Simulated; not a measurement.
**SiS2, response to strain**

Base system: SiS₂ (space group I-42d, No. 122).

```xyz
6
Lattice="-2.7780 2.7780 4.3472 2.7780 -2.7780 4.3472 2.7780 2.7780 -4.3472" Properties=species:S:1:pos:R:3 pbc="T T T"
Si     0.0000     2.7780     2.1736
Si     0.0000     0.0000     0.0000
S      1.3890     1.2089    -1.0868
S      1.2089     4.1670     1.0868
S      1.3890     1.5691     3.2604
S      1.5691    -1.3890     5.4341
```

Cartesian axes are those of the cell as printed.

Strains are applied to the cell and any free atomic positions relax; under biaxial strain the out-of-plane vector relaxes too.

Calculations: plane-wave PAW DFT at the r2SCAN level (unnamed code 500 eV), no spin-orbit coupling, earlier PAW set.

```json
[
 {"change": "base", "band gap": "3.54 eV", "electron mass": "0.38 mₑ along c, 0.61 mₑ across (at Γ)", "gap character": "indirect, S → Γ"},
 {"change": "biaxial strain −1.06 %, plane normal [001], relaxed out of plane", "band gap": "(withheld)", "electron mass": "0.39 mₑ out of plane, 0.58 mₑ in plane (at Γ)", "gap character": "indirect, S₀ → Γ"},
 {"change": "biaxial strain +4.43 %, plane normal [001], relaxed out of plane", "band gap": "(withheld)", "electron mass": "0.39 mₑ out of plane, 0.82 mₑ in plane (at Γ)", "gap character": "indirect, S → Γ"},
 {"change": "uniaxial strain ε_xx = −0.38 %", "band gap": "(withheld)", "electron mass": "0.38 mₑ along z, 0.61 mₑ across (at Γ)", "gap character": "indirect, Σ₀ → Γ"},
 {"change": "tensor shear ε_yz = −0.50 %", "band gap": "3.54 eV", "electron mass": "0.38 mₑ along z, 0.61 mₑ across (at Γ)", "gap character": "indirect, C → Γ"}
]
```

Problem. Some entries are withheld; estimate them.

Solution. 
- biaxial strain −1.06 %, plane normal [001], relaxed out of plane, band gap: 3.47 eV
- biaxial strain +4.43 %, plane normal [001], relaxed out of plane, band gap: 3.80 eV
- uniaxial strain ε_xx = −0.38 %, band gap: 3.52 eV

Effective masses come from finite differences of ±0.01 Å⁻¹. Whether these cells are dynamically stable was not tested. Labels are those of the standard path for the cell's own space group.
